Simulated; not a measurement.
## FeB4, response to strain and stress

Take FeB₄ (space group Pnnm, No. 58; a = 4.465 Å, b = 5.261 Å, c = 2.989 Å) as the base. Axes: x, y, z lie along a, b, c of the conventional cell.

Atoms relax in every strained cell; under biaxial strain the out-of-plane vector relaxes, under stress the whole cell.

The values are results of DFT with PBEsol, PAW potentials and a 420 eV plane-wave cutoff, no spin-orbit coupling, not measurements.

Candidates:
(a) strain tensor (xx, yy, zz, yz, xz, xy) = (+0.65, −2.08, +0.63, +0.03, −0.09, +0.62) %
(b) uniaxial strain ε_xx = −2.28 %
(c) biaxial strain −2.65 %, plane normal [001]
(d) isotropic strain −5.31 %

Base values:

The pressure is 0.0 GPa.

Order them by pressure, highest first.

(d) isotropic strain −5.31 % (66.9 GPa), (c) biaxial strain −2.65 %, plane normal [001] (12.7 GPa), (b) uniaxial strain ε_xx = −2.28 % (6.1 GPa), (a) strain tensor (xx, yy, zz, yz, xz, xy) = (+0.65, −2.08, +0.63, +0.03, −0.09, +0.62) % (4.8 GPa)

The k-mesh was thinned below the usual density for a cell of low symmetry. For a metal this mesh is rough: anisotropic stresses are uncertain by several tenths of a GPa, and small strain energies follow. Relaxations can't break the symmetry they start with, and stability was not tested. So far from ambient conditions the real material may have changed phase. Starting moments died away in a run here; a magnetic solution may still exist. Run without spin polarisation: FeB4.
